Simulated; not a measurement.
System: BaFI (P4/nmm, No. 129). Method: B3LYP (VWN-RPA form) (PAW).

Numerical settings: plane-wave cutoff 460 eV, 6×6×4 k mesh (along the axes of the cell as run), Fermi–Dirac smearing 0.01 eV, scalar-relativistic PAW data made under PBE.

Cell (measured lattice):

BaFI has the tetragonal space group P4/nmm, origin choice 1 (No. 129), Pearson symbol tP6. Cell: a = b = 4.6540 Å, c = 7.9620 Å, α = β = γ = 90.00°. Ba on 2c is surrounded by 4 F at 2.694 Å and 4 I at 3.581 Å and 1 I at 3.836 Å and 1 I at 4.126 Å. I on 2c has 4 Ba at 3.581 Å and 1 Ba at 3.836 Å and 1 Ba at 4.126 Å. F on 2a is surrounded by 4 Ba at 2.694 Å (tetrahedral). (Neighbours: up to the widest gap in distance over summed covalent radii, below 1.35, at either atom; cation-cation and far metal-metal contacts left out.)

Problem. What does this level give for the band gap?

Solution. 
- band gap: 5.44 eV (on the SCF k mesh)

Note: cell and atoms aren't relaxed at this level (largest force component 0.05 eV/Å, pressure 2.5 GPa).

Spin–orbit coupling is not included.

The computed numbers hold no vibrational or temperature effects.

It cost very roughly 14 core-minutes of CPU time.
